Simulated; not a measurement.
A 94-atom cell of O vacancy + O vacancy in wurtzite ZnO, charge +4, off equilibrium (a step of a relaxation). Level of theory: PBE, PAW (plane waves to 420 eV). 2×2×2 shifted k-points, no spin polarisation. The relaxation began from the geometry relaxed at the charge before, with small random moves.

```
94
Lattice="9.838 0.000 0.000 0.000 11.360 0.000 0.000 0.000 10.588" Properties=species:S:1:pos:R:3 pbc="T T T"
Zn    -0.013     1.868     5.351
Zn    -0.323     3.365     2.718
Zn     1.674     0.955     2.690
Zn     1.616     4.732     5.276
O      0.001     3.735     4.603
O      1.625     0.956     4.639
Zn     0.006     1.910    10.521
Zn    -0.016     3.786     7.899
Zn     1.641     0.944     7.964
Zn     1.659     4.759    10.204
O     -0.005     1.887     7.331
O     -0.003     3.793     9.960
O      1.628     0.972     9.971
O      1.635     4.737     7.290
Zn    -0.028     7.588     5.314
Zn    -0.020     9.494     2.655
Zn     1.656     7.003     2.776
Zn     1.636    10.407     5.301
O     -0.007     7.583     1.983
O     -0.003     9.467     4.650
O      1.640     6.623     4.663
O      1.612    10.473     2.005
Zn    -0.012     7.596    10.555
Zn     0.003     9.482     7.932
Zn     1.644     6.657     7.889
Zn     1.640    10.410    10.578
O     -0.003     7.587     7.303
O      0.003     9.479     9.937
O      1.652     6.658     9.936
O      1.641    10.429     7.297
Zn     3.275     1.873     5.322
Zn     3.585     3.632     2.768
Zn     4.925     0.911     2.652
Zn     4.942     4.770     5.315
O      3.263     1.894     1.978
O      3.283     3.790     4.664
O      4.911     0.952     4.644
O      4.933     4.772     1.976
Zn     3.314     1.876    10.549
Zn     3.300     3.783     7.889
Zn     4.926     0.939     7.924
Zn     4.944     4.761    10.544
O      3.277     1.888     7.313
O      3.310     3.789     9.941
O      4.927     0.949     9.933
O      4.929     4.746     7.304
Zn     3.309     7.596     5.309
Zn     3.287     9.532     2.639
Zn     4.946     6.665     2.650
Zn     4.922    10.409     5.284
O      3.304     7.614     1.981
O      3.271     9.476     4.635
O      4.923     6.640     4.643
O      4.934    10.412     1.985
Zn     3.311     7.605    10.555
Zn     3.283     9.486     7.932
Zn     4.934     6.645     7.932
Zn     4.933    10.412    10.563
O      3.289     7.590     7.300
O      3.277     9.492     9.936
O      4.928     6.646     9.933
O      4.925    10.416     7.285
Zn     6.539     1.907     5.305
Zn     6.552     3.807     2.648
Zn     8.030     0.861     2.701
Zn     8.190     4.739     5.293
O      6.542     1.912     1.994
O      6.554     3.789     4.644
O      8.196     0.956     4.645
O      8.258     4.653     1.997
Zn     6.543     1.909    10.563
Zn     6.563     3.787     7.930
Zn     8.186     0.946     7.963
Zn     8.191     4.756    10.565
O      6.566     1.895     7.303
O      6.566     3.793     9.937
O      8.218     0.972     9.989
O      8.203     4.736     7.288
Zn     6.570     7.581     5.280
Zn     6.557     9.438     2.635
Zn     8.221     6.590     2.650
Zn     8.193    10.405     5.308
O      6.598     7.551     1.991
O      6.563     9.475     4.637
O      8.206     6.613     4.642
O      8.194    10.431     1.989
Zn     6.571     7.584    10.571
Zn     6.559     9.466     7.922
Zn     8.193     6.631     7.930
Zn     8.198    10.405    10.556
O      6.569     7.580     7.283
O      6.564     9.471     9.929
O      8.208     6.624     9.935
O      8.197    10.429     7.305
```

Problem. Which atoms (counted from 1) feel the largest forces, and how much energy is released by the end of this relaxation?

Solution. 
```
atom     Fx     Fy     Fz  size (eV/Å)
----  -----  -----  -----  -----------
Zn2   -0.36   0.78   0.51         1.00
Zn3    0.54  -0.52   0.13         0.76
Zn7   -0.03  -0.17  -0.73         0.75
O5     0.01  -0.16  -0.52         0.54
Zn65  -0.36  -0.34   0.12         0.51
O70    0.33  -0.35  -0.03         0.48
```
Relaxation lowers the energy by 1.19 eV.
